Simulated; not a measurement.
**GaSe (P-6m2, No. 187)**

Method: PBE0 (PAW).

Settings: plane-wave cutoff 500 eV, 6×6×2 k mesh (along the axes of the cell as run), gaussian smearing 0.02 eV, scalar-relativistic PAW data made under PBE.

Cell (relaxed with r²SCAN):

GaSe is modelled in the hexagonal space group P-6m2 (No. 187), Pearson symbol hP8. Conventional cell: a = 3.7727 Å, b = 3.7727 Å, c = 16.6628 Å, α = 90.00°, β = 90.00°, γ = 120.00°. Ga1 on 2g sees 3 Se at 2.464 Å (trigonal pyramidal). Ga2 on 2i has 3 Se at 2.464 Å (trigonal pyramidal). Se1 on 2i is coordinated by 3 Ga at 2.464 Å (trigonal pyramidal). Se2 on 2h sees 3 Ga at 2.464 Å (trigonal pyramidal). (Neighbours: up to the widest gap in distance over summed covalent radii, below 1.35, at either atom; cation-cation and far metal-metal contacts left out.)

| Property | Result |
|---|---|
| band gap | 2.61 eV (on the SCF k mesh) |

Note: cell and atoms aren't relaxed at this level (largest force component 0.10 eV/Å, pressure 0.3 GPa); the cell has widely spaced layers and the level no dispersion term, so their spacing and the moduli can rest on weak binding.

Spin–orbit coupling is not included.

The computed numbers hold no vibrational or temperature effects.

It cost roughly 18 core-minutes of CPU time.
